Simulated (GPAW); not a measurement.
Worked example: self-consistent single point of LiAlO2 (R-3m, 4 atoms in the cell) in GPAW.

Level of theory: LDA (Perdew-Wang 92), GPAW PAW datasets LDA (gpaw-data 1.0.1) (plane waves; GPAW).

```yaml
crystal:
  lattice:
    - [1.39661, 0.80634, 4.70567]
    - [-1.39661, 0.80634, 4.70567]
    - [0.00000, -1.61267, 4.70567]
  atoms:
    - { symbol: Li, position: [0.00000, 0.00000, 0.00000] }
    - { symbol: Al, position: [0.50000, 0.50000, 0.50000] }
    - { symbol: O, position: [0.23860, 0.23860, 0.23860] }
    - { symbol: O, position: [0.76140, 0.76140, 0.76140] }
```

Reference input (self-consistent single point, DFT PBEsol, plane waves, GPAW PAW datasets PBEsol (made by gpaw-setup)): mode = pw; ecut = 900 eV; xc = PBEsol; kpts = 9 9 9; mesh shift (steps) = 0 0 0; occupations.name = fixed-uniform; nbands = -4; convergence.bands = -2; symmetry.symmorphic = false; symmetry.tolerance = 0.0005; maxiter = 100. This run's input differs from it in these lines:

```diff
@@ -15,3 +15,3 @@
 calc = GPAW(mode=PW(900),
-            xc='PBEsol',
+            xc='LDA',
             kpts=(9, 9, 9),
```

Its files differ too (potentials: GPAW PAW datasets LDA (gpaw-data 1.0.1)).

The program printed (abridged):

```
     iter     time        total  log10-change:
                         energy   eigst   dens
iter:   1 --:--:--   -31.410958   +0.51
iter:   2 --:--:--   -30.926673   -0.51  -0.79
iter:   3 --:--:--   -29.613427   -0.34  -0.85
iter:   4 --:--:--   -29.977363   -0.57  -1.15
iter:   5 --:--:--   -29.532212   -0.94  -1.21
iter:   6 --:--:--   -29.533916   -2.25  -2.00
iter:   7 --:--:--   -29.535777c  -2.47  -2.50
iter:   8 --:--:--   -29.534827c  -2.58  -2.26
iter:   9 --:--:--   -29.533296c  -3.30  -2.50
iter:  10 --:--:--   -29.535433c  -3.30  -3.02
iter:  11 --:--:--   -29.533158c  -3.27  -2.43
iter:  12 --:--:--   -29.533155c  -4.46  -3.56
iter:  13 --:--:--   -29.533165c  -4.76  -3.83
iter:  14 --:--:--   -29.533193c  -4.47  -3.62
iter:  15 --:--:--   -29.533154c  -4.89  -3.29
iter:  16 --:--:--   -29.533160c  -5.41  -4.00c
iter:  17 --:--:--   -29.533154c  -5.64  -3.74
iter:  18 --:--:--   -29.533156c  -6.08  -4.26c
iter:  19 --:--:--   -29.533154c  -6.18  -4.01c
iter:  20 --:--:--   -29.533154c  -6.92  -4.72c
iter:  21 --:--:--   -29.533154c  -6.88  -4.83c
iter:  22 --:--:--   -29.533154c  -7.32  -4.87c
iter:  23 --:--:--   -29.533154c  -7.32  -5.04c
iter:  24 --:--:--   -29.533154c  -7.89c -5.11c
Converged after 24 iterations.

Dipole moment: (0.000000, 0.000000, 0.000000) |e|*Ang

Energy contributions relative to reference atoms: (reference = -10833.846240)

Kinetic:        +32.326928
Potential:      -29.206907
External:        +0.000000
XC:             -33.082774
Entropy (-ST):   +0.000000
Local:           +0.429598
SIC:             +0.000000
--------------------------
Free energy:    -29.533154
Extrapolated:   -29.533154

Showing only first 2 kpts
 Kpt  Band  Eigenvalues  Occupancy
  0     6      4.51123    2.00000
  0     7      4.51123    2.00000
  0     8     11.20161    0.00000
  0     9     12.88641    0.00000

  1     6      4.09704    2.00000
  1     7      4.64463    2.00000
  1     8     12.60362    0.00000
  1     9     14.54140    0.00000

Fermi level: 7.92312

Gap: 6.557 eV
Transition (v -> c):
   [... lines left out ...]
Direct gap: 6.690 eV
   [... lines left out ...]
Energy (eV): -29.533154

Forces in eV/Ang:
  0 Li    0.00000    0.00000    0.00000
  1 Al    0.00000    0.00000   -0.00000
  2 O     0.00000    0.00000    0.01866
  3 O     0.00000   -0.00000   -0.01866

Stress tensor:
     0.007560     0.000000     0.000000
    -0.000000     0.007560     0.000000
     0.000000     0.000000     0.004368
Stress (GPa, Voigt): [1.2113 1.2113 0.6998 0.     0.     0.    ]
```

The run converged in 24 iterations. GPAW prints stress with tension positive. Against the reference run the largest force goes from 0.314 to 0.019 eV/Å and the gap on the mesh goes from 6.519 to 6.557 eV.

At such cutoffs GPAW's stress carries a finite-basis (Pulay) error, which enters relaxed cells too; its log prints stress with tension positive.

The starting cell comes from a database of computed structures (which also holds hypothetical and non-ambient phases and stackings), without a prior relaxation at this level.

Cost on one core of a shared machine: roughly 3 min.
